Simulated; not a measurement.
```yaml
crystal:
  lattice:
    - [4.74190, 0.00000, 0.00000]
    - [0.00000, 4.74190, 0.00000]
    - [0.00000, 0.00000, 3.19608]
  atoms:
    - { symbol: Sn, position: [0.00000, 0.00000, 0.00000] }
    - { symbol: Sn, position: [0.50000, 0.50000, 0.50000] }
    - { symbol: O, position: [0.30624, 0.30624, 0.00000] }
    - { symbol: O, position: [0.80624, 0.19376, 0.50000] }
    - { symbol: O, position: [0.19376, 0.80624, 0.50000] }
    - { symbol: O, position: [0.69376, 0.69376, 0.00000] }
```

No spin polarisation.

All numbers come from plane-wave PAW DFT at the LDA level (unnamed code 420 eV), without spin-orbit coupling. k-mesh 7×7×10 (Γ-centred); smearing 0.05 eV (Fermi–Dirac).

Question: Estimate the electron mass.

Answer: 0.18 mₑ along c, 0.20 mₑ across it (at Γ).

Question: Predict the band gap.

Answer: 1.05 eV.

Question: Predict the valence-band top at Γ (three highest levels, from the VBM).

Answer: 0.00, -0.79, -0.79 eV.

Load acts through the strain it causes; cell and atoms are relaxed under it. Effective masses come from finite differences of ±0.01 Å⁻¹. No phonon test of stability was made. The cell was made from SnO2 in the rutile structure (space group P4_2/mnm, No. 136) by this change: pressure −2 GPa.
